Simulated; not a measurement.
CdGa2Se4, response to strain

Consider CdGa2Se4 (space group I-4, No. 82; a = 5.7263 Å, c = 10.7810 Å).

Strains are applied to the cell and any free atomic positions relax.

Method: PBEsol/PAW, no spin-orbit coupling.

Notes on the quantities. energy relative to the base: free energy F.

```json
[
 {"isotropic strain (%)": "0", "energy relative to the base (meV/atom)": "0.0"},
 {"isotropic strain (%)": "0.75", "energy relative to the base (meV/atom)": "?"},
 {"isotropic strain (%)": "1.5", "energy relative to the base (meV/atom)": "5.5"},
 {"isotropic strain (%)": "2.25", "energy relative to the base (meV/atom)": "12.1"},
 {"isotropic strain (%)": "3", "energy relative to the base (meV/atom)": "21.0"}
]
```

Problem. Fit ΔE = Aε² + Bε³ (ε in %) to the rows shown and predict the withheld row.

Solution. Least squares on the printed values gives A = 2.56 and B = -0.075 meV/atom (largest residual 0.0 meV/atom); this predicts 1.4 meV/atom, and the run gives 1.4 meV/atom, in agreement.

Stability against distortions was not tested.
